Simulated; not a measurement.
Band offset of AlP/GaP (111) on AlP by the potential line-up, from a (111) superlattice of 4 double layers of AlP and 5 of GaP (both in the zinc blende type), in-plane lattice that of AlP; the cell holds Al4P9Ga5. Offsets are the edge of GaP less that of AlP.

Levels used, each named beside its values: PBE (plane waves to 420 eV, PAW); HSE06 (plane waves to 420 eV, PAW); HSE06 with spin-orbit coupling (plane waves to 420 eV, PAW). Geometries and values that name no level are of the first. Values not marked SOC have no spin–orbit coupling; PBE gaps are too small against experiment. Its k-point mesh 9×9×1, Fermi–Dirac width 0.01 eV. HSE06 ran on meshes of its own (6×6×1, 6×6×2); its edges and gaps are taken over the mesh and over extra points off it, mostly where PBE has its edges.

```json
[
 {"quantity (eV)": "valence edge over the bulk's mean potential (HSE06)", "AlP": "2.184", "GaP": "2.926"},
 {"quantity (eV)": "conduction edge over the same (HSE06)", "AlP": "4.502", "GaP": "5.273"}
]
```

In the superlattice the mean electrostatic potential energy in GaP lies -0.213 eV against that in AlP (PBE).

Task: Work out the offsets and the type of alignment.

Result: Valence: 2.926 − (2.184) + (-0.213) = +0.53 eV. Conduction: 5.273 − (4.502) + (-0.213) = +0.56 eV. The junction is type II (staggered).
